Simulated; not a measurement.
Surface: Si(100) 2x1 dimer surface, one row of 4 dimers, 5 layers, bottom layer H-capped and fixed, every top atom capped by H; cell 7.7 x 15.3 Å; two neighbouring H replaced by OH; about 5 Å thick over the host's atoms, 24 atoms held; the lower dihydride is canted and the layers over it are shifted sideways by a few tenths of an Å, alike in all states. Calculation: PBE-D3(BJ) (plane waves to 420 eV, PAW). k mesh 2 x 1 x 1. The slab states were run without spin polarisation. Results hold for this slab, coverage and mesh. All energies are electronic energies at 0 K, without vibrations. Each state was relaxed from one prepared geometry.

End state of this step: the surface fragment of SiH2Cl2 exchanges a second ligand with a neighbouring O-H group. Atoms near the product:

```csv
atom,x (Å),y (Å),z (Å)
Si(5),1.031,6.355,6.386
H(30),1.159,4.428,9.021
H(31),-3.063,4.426,9.025
Si(32),1.679,8.308,7.493
O(62),-3.493,8.402,9.214
O(64),1.483,8.281,9.194
H(65),0.125,7.280,9.672
Si(a0),2.837,8.394,10.190
Cl(a2),-0.890,6.459,9.881
H(a3),2.850,7.207,11.086
H(a4),2.763,9.674,10.949
```

What energy does it take to move HCl into the gas, one a cell, with the surface relaxed behind it, and what are its closest contacts before it leaves?

0.37 eV. Its closest contacts to the rest of the cell: H(65)...O(64) 1.75 Å, H(65)...Si(32) 2.87 Å, H(65)...Si(a0) 2.98 Å.
